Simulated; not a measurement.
```
CELL_PARAMETERS angstrom
      4.67462     0.00000     0.00000
     -2.33731     4.04834     0.00000
      0.00000     0.00000    45.22578
ATOMIC_POSITIONS crystal
  Mg 0.33333 0.66667 0.99949
  Te 0.33333 0.66667 0.06196
  Mg 0.66667 0.33333 0.08148
  Te 0.66667 0.33333 0.14389
  Mg 0.33333 0.66667 0.16340
  Te 0.33333 0.66667 0.22581
  Mg 0.66667 0.33333 0.24532
  Te 0.66667 0.33333 0.30773
  Mg 0.33333 0.66667 0.32724
  Te 0.33333 0.66667 0.38964
  Mg 0.66667 0.33333 0.40903
  Te 0.66667 0.33333 0.47155
  Cd 0.33333 0.66667 0.49296
  Te 0.33333 0.66667 0.55641
  Cd 0.66667 0.33333 0.57764
  Te 0.66667 0.33333 0.64114
  Cd 0.33333 0.66667 0.66239
  Te 0.33333 0.66667 0.72590
  Cd 0.66667 0.33333 0.74715
  Te 0.66667 0.33333 0.81066
  Cd 0.33333 0.66667 0.83190
  Te 0.33333 0.66667 0.89540
  Cd 0.66667 0.33333 0.91675
  Te 0.66667 0.33333 0.98023
```

Values marked by level come from PBE (plane waves to 420 eV, PAW); HSE06 (plane waves to 420 eV, PAW). Geometries and values that name no level are of the first. Spin–orbit coupling is left out; with elements this heavy it can move edges by tenths of an eV. Its k-point mesh 6×6×1, Fermi–Dirac width 0.01 eV. HSE06 ran on meshes of its own (6×6×3); its edges and gaps are taken over the mesh and over extra points off it, mostly where PBE has its edges.

Q: This cell holds two materials in layers. Name them, and give its gap and band alignment.

A: A (0001) superlattice of 6 layers of MgTe and 6 of CdTe (both in the wurtzite type), in-plane lattice that of CdTe; the cell holds Mg6Te12Cd6 (MgTe and CdTe held in this type, which need not be the stable form). Offsets are the edge of CdTe less that of MgTe.
* **strain of bulk MgTe held on this lattice, in plane and along the normal**: +1.42 %, then -1.18 %
* **PBE gap of the superlattice over the mesh and listed points off it**: 0.93 eV
* **slope of the mean potential energy in MgTe**: +0.6 MV/cm × e
* **slope of the mean potential energy in CdTe**: -0.6 MV/cm × e
* **valence offset, CdTe less MgTe (PBE)**: +0.45 eV
* **valence offset, CdTe less MgTe (HSE06 edges on the PBE line-up)**: +0.50 eV
* **conduction offset, CdTe less MgTe (HSE06 edges on the PBE line-up)**: -1.10 eV
* **alignment (HSE06 edges on the PBE line-up)**: type I (straddling)
